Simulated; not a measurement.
GaN (wurtzite), prismatic {10-10} plane, cut in the gap of 1.86 Å between GaN and GaN layers, slip along 1/3<11-23>. One fault in a tilted cell, atoms relaxed along the normal alone, height held. The relaxation kept the symmetry of its start, so a lower minimum of less symmetry isn't excluded. Γ-centred 8×5×2 mesh, Fermi-Dirac smearing of 0.05 eV. On the geometry relaxed with PBE (plane waves, PAW), PBE's highest fault energy of the shifts 1/6, 1/3, 1/2 and 2/3 is 4.42 J/m². Spin-orbit coupling is left out.

### Question
What does r2SCAN give on the same geometry, and which way does PBE differ? What does the single point cost against one with a GGA (PBEsol)?

### Answer
4.57 J/m²: PBE lies below it by 3 %. The others differ from it by -9 % (LDA), -6 % (PBEsol). A single point costs under twice PBEsol's. r2SCAN is a yardstick, not the exact value, and runs at PBE's lattice, where the bulk stands at -11.0 GPa in LDA, -5.9 GPa in PBEsol, -6.1 GPa in r2SCAN.
